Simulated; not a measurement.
Base system: ZrN in the rock salt structure (space group Fm-3m, No. 225; a = 4.586 Å; relaxed with 0.1 eV smearing). Axes: x, y, z lie along the cube axes.

Level of theory: r2SCAN, PAW, cutoff 500 eV, without spin-orbit coupling.

For the base:

The pressure comes out as 0.0 GPa.

Modification: uniaxial strain ε_zz = −2.21 %, all other strain components held at zero; the atoms relax in the strained cell.

Q: Predict the new pressure.

A: The pressure (mean of the normal stresses, compression positive) goes from zero to 6.5 GPa.

Q: How does this affect the energy relative to the base?

A: The energy grows by 11 meV/atom.

Stability against distortions was not tested. The final runs are not spin-polarised. An odd electron count without spin: ZrN.
